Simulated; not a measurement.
Start of a relaxation of GaSe on GaSe:

```
CELL_PARAMETERS angstrom
      9.97690     0.00000     0.00000
     -4.98845     8.64025     0.00000
      0.00000     0.00000    30.85000
ATOMIC_POSITIONS crystal
  Se 0.23810 0.04762 0.29173
  Se 0.38095 0.47619 0.29173
  Se 0.52381 0.90476 0.29173
  Se 0.66667 0.33333 0.29173
  Se 0.80952 0.76191 0.29173
  Se 0.95238 0.19048 0.29173
  Se 0.09524 0.61905 0.29173
  Ga 0.19048 0.23809 0.32966
  Ga 0.33333 0.66667 0.32966
  Ga 0.47619 0.09524 0.32966
  Ga 0.61905 0.52381 0.32966
  Ga 0.76190 0.95238 0.32966
  Ga 0.90476 0.38095 0.32966
  Ga 0.04762 0.80952 0.32966
  Ga 0.19048 0.23809 0.40940
  Ga 0.33333 0.66667 0.40940
  Ga 0.47619 0.09524 0.40940
  Ga 0.61905 0.52381 0.40940
  Ga 0.76190 0.95238 0.40940
  Ga 0.90476 0.38095 0.40940
  Ga 0.04762 0.80952 0.40940
  Se 0.23810 0.04762 0.44733
  Se 0.38095 0.47619 0.44733
  Se 0.52381 0.90476 0.44733
  Se 0.66667 0.33333 0.44733
  Se 0.80952 0.76191 0.44733
  Se 0.95238 0.19048 0.44733
  Se 0.09524 0.61905 0.44733
  Se 0.95238 0.76191 0.55267
  Se 0.80952 0.04762 0.55267
  Se 0.09524 0.47619 0.55267
  Se 0.38095 0.90476 0.55267
  Se 0.23809 0.19048 0.55267
  Se 0.52381 0.61905 0.55267
  Se 0.66667 0.33333 0.55267
  Ga 0.90476 0.52381 0.59060
  Ga 0.76190 0.80952 0.59060
  Ga 0.04762 0.23809 0.59060
  Ga 0.33333 0.66667 0.59060
  Ga 0.19048 0.95238 0.59060
  Ga 0.47619 0.38095 0.59060
  Ga 0.61905 0.09524 0.59060
  Ga 0.90476 0.52381 0.67034
  Ga 0.76190 0.80952 0.67034
  Ga 0.04762 0.23809 0.67034
  Ga 0.33333 0.66667 0.67034
  Ga 0.19048 0.95238 0.67034
  Ga 0.47619 0.38095 0.67034
  Ga 0.61905 0.09524 0.67034
  Se 0.95238 0.76191 0.70827
  Se 0.80952 0.04762 0.70827
  Se 0.09524 0.47619 0.70827
  Se 0.38095 0.90476 0.70827
  Se 0.23809 0.19048 0.70827
  Se 0.52381 0.61905 0.70827
  Se 0.66667 0.33333 0.70827
```

All values below come from PBE+D3(BJ) (plane waves to 420 eV, PAW). Spin–orbit coupling is left out. Its k-point mesh 3×3×1, Fermi–Dirac width 0.01 eV. A dipole correction is on.

Held fixed: the whole cell; free forces relaxed under 0.02 eV/Å.

What does it relax into, and how much energy is released?

The energy falls by 0.108 eV, and the end has space group P312, which the start had and the run cannot lower; the largest move of an atom within the cell is 0.142 Å (Se35).

```
CELL_PARAMETERS angstrom
      9.97690     0.00000     0.00000
     -4.98845     8.64025     0.00000
      0.00000     0.00000    30.85000
ATOMIC_POSITIONS crystal
  Se 0.23780 0.04722 0.28824
  Se 0.38008 0.47605 0.28841
  Se 0.52395 0.90403 0.28841
  Se 0.66667 0.33333 0.28883
  Se 0.80943 0.76220 0.28824
  Se 0.95278 0.19057 0.28824
  Se 0.09597 0.61992 0.28841
  Ga 0.19043 0.23753 0.32668
  Ga 0.33333 0.66667 0.32699
  Ga 0.47546 0.09396 0.32654
  Ga 0.61850 0.52454 0.32654
  Ga 0.76247 0.95291 0.32668
  Ga 0.90604 0.38150 0.32654
  Ga 0.04709 0.80957 0.32668
  Ga 0.19055 0.23728 0.40597
  Ga 0.33333 0.66667 0.40641
  Ga 0.47513 0.09321 0.40571
  Ga 0.61807 0.52487 0.40571
  Ga 0.76272 0.95327 0.40597
  Ga 0.90679 0.38193 0.40571
  Ga 0.04673 0.80945 0.40597
  Se 0.23796 0.04654 0.44431
  Se 0.37982 0.47480 0.44444
  Se 0.52520 0.90501 0.44444
  Se 0.66667 0.33333 0.44273
  Se 0.80858 0.76204 0.44431
  Se 0.95346 0.19142 0.44431
  Se 0.09499 0.62018 0.44444
  Se 0.95346 0.76204 0.55569
  Se 0.80858 0.04654 0.55569
  Se 0.09499 0.47480 0.55556
  Se 0.37982 0.90501 0.55556
  Se 0.23796 0.19142 0.55569
  Se 0.52520 0.62018 0.55556
  Se 0.66667 0.33333 0.55727
  Ga 0.90679 0.52487 0.59429
  Ga 0.76272 0.80945 0.59403
  Ga 0.04673 0.23728 0.59403
  Ga 0.33333 0.66667 0.59359
  Ga 0.19055 0.95327 0.59403
  Ga 0.47513 0.38193 0.59429
  Ga 0.61807 0.09321 0.59429
  Ga 0.90604 0.52454 0.67346
  Ga 0.76247 0.80957 0.67332
  Ga 0.04709 0.23753 0.67332
  Ga 0.33333 0.66667 0.67301
  Ga 0.19043 0.95291 0.67332
  Ga 0.47546 0.38150 0.67346
  Ga 0.61850 0.09396 0.67346
  Se 0.95278 0.76220 0.71176
  Se 0.80943 0.04722 0.71176
  Se 0.09597 0.47605 0.71159
  Se 0.38008 0.90403 0.71159
  Se 0.23780 0.19057 0.71176
  Se 0.52395 0.61992 0.71159
  Se 0.66667 0.33333 0.71117
```
